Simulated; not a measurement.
Fluorite HgF2, treated with r²SCAN0 (plane waves, PAW).

Settings: plane-wave cutoff 520 eV, 8×8×8 k mesh, Fermi–Dirac smearing 0.01 eV, scalar-relativistic PAW data made under PBE.

Cell (relaxed at this level):

```cif
data_F8Hg4
_chemical_formula_sum 'Hg4 F8'
_space_group_name_H-M_alt 'Fm-3m'
_space_group_IT_number 225
_space_group_name_Hall '-F 4 2 3'
_cell_length_a 5.50895
_cell_length_b 5.50895
_cell_length_c 5.50895
_cell_angle_alpha 90.000
_cell_angle_beta 90.000
_cell_angle_gamma 90.000
loop_
_atom_site_label
_atom_site_type_symbol
_atom_site_symmetry_multiplicity
_atom_site_Wyckoff_symbol
_atom_site_fract_x
_atom_site_fract_y
_atom_site_fract_z
_atom_site_occupancy
Hg1 Hg 4 a 0.00000 0.00000 0.00000 1
F1 F 8 c 0.25000 0.25000 0.25000 1
```
(The calculation used a cell of 3 atoms; values per cell refer to that cell.)

### Question
What does this level give for the bulk modulus, band gap and pressure derivative B′ of the bulk modulus?

### Answer

- bulk modulus: 113 GPa
- band gap: 4.04 eV (on the SCF k mesh)
- pressure derivative B′ of the bulk modulus: 4.8

Spin–orbit coupling is not included.

Static lattice: no zero-point or thermal effects.

It cost about 15 core-minutes (a rough figure) of CPU time.
